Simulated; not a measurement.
The parent structure is CsSnBr₃ in the cubic perovskite structure (space group Pm-3m, No. 221; a = 5.764 Å). Axes: x, y, z lie along the cube axes.

The change: tensor shear ε_yz = +1.99 % (engineering shear γ = 0.0398); the atoms relax in the strained cell.

Levels (PAW, earlier PAW set): PBEsol (420 eV, no SOC); HSE06 (420 eV, spin-orbit coupling left out); PBEsol+SOC (420 eV, noncollinear with spin-orbit coupling).

One geometry, relaxed with PBEsol, under each level:

| level | band gap | lowest conduction level above the VBM at special points | pressure |
|---|---|---|---|
| PBEsol | 0.16 eV | T 0.16 eV; E₀ 0.23 eV; A₀ 0.23 eV; Γ 1.89 eV | 0.00 GPa |
| HSE06 | … | … | – |
| PBEsol+SOC | 0.14 eV | T 0.14 eV; E₀ 0.17 eV; A₀ 0.17 eV; Y 0.71 eV | -0.04 GPa |

### Question
Give the withheld HSE06 results.

### Answer

- HSE06, band gap: 0.63 eV
- HSE06, lowest conduction level above the VBM at special points: T 0.63 eV; E₀ 0.69 eV; A₀ 0.69 eV; Γ 2.52 eV

Single points use the geometry relaxed with PBEsol. The hybrid gap comes from the SCF mesh plus the semilocal run's edge points and a few special points and is an upper bound. The PBEsol+SOC gap of 0.14 eV is most likely an inverted one: spin-orbit coupling pulls the Sn p conduction level at T below the Sn s–Br p valence level, so the two PBEsol gaps look alike although the levels shift by much more than their difference. Stability against distortions was not tested. Many cubic perovskites are stable only at high temperature; tilts and polar distortions were not tested. The zero or small gap of CsSnBr3 can change with the level of theory. Labels are those of the standard path for the cell's own space group.
